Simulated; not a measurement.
Take AlN in the zinc blende structure (space group F-43m, No. 216; a = 4.403 Å) as the base.

The other end (x = 1) is GaN in the zinc blende structure (space group F-43m, No. 216): 11.76 Å³/atom, gap 1.54 eV; this end may not be an ambient phase.

Calculations: PBE/PAW, without spin-orbit coupling.

For the base:

The electron mass is 0.53 mₑ along k, 0.33 mₑ across (at X) and the band gap is 3.31 eV.

It is then changed as follows: Ga replaces 66.7 % of the Al, ordered in a cell of 6 atoms (starting symmetry Imm2) and fully relaxed.

Tabulated Pauling electronegativity and covalent radius: Al 1.61, 1.21 Å; Ga 1.81, 1.22 Å.

Starting cell:

```xyz
6
Lattice="0.0000 -2.2506 -2.2506 -4.5011 0.0000 0.0000 2.2506 4.5011 -2.2506" Properties=species:S:1:pos:R:3 pbc="T T T"
N      1.1253     3.3758    -3.3758
N     -1.1253     1.1253    -3.3758
N     -3.3758     1.1253    -1.1253
Al     0.0000     0.0000     0.0000
Ga     0.0000     2.2506    -2.2506
Ga    -2.2506     0.0000    -2.2506
```

Problem. Estimate the effect on the electron mass, mean first-shell distances and band gap.

Solution. The electron mass changes from 0.53 mₑ along k, 0.33 mₑ across (at X) to 0.19 mₑ along a, 0.20 mₑ along b, 0.21 mₑ along c (at Γ); the mean first-shell distances is Al–N 1.906 Å (end compound 1.907 Å), Ga–N 1.970 Å (end compound 1.970 Å); the band gap decreases by 1.04 eV, from 3.31 eV to 2.27 eV.

These are small ordered cells, not random alloys; other orderings at the same x differ. Masses are band curvatures over ±0.01 Å⁻¹ around the edge. Along k means along the line from Γ to the band edge. Stability against distortions was not tested. This is not the structure that AlN has at room temperature and ambient pressure. This is not the structure that GaN has at room temperature and ambient pressure.
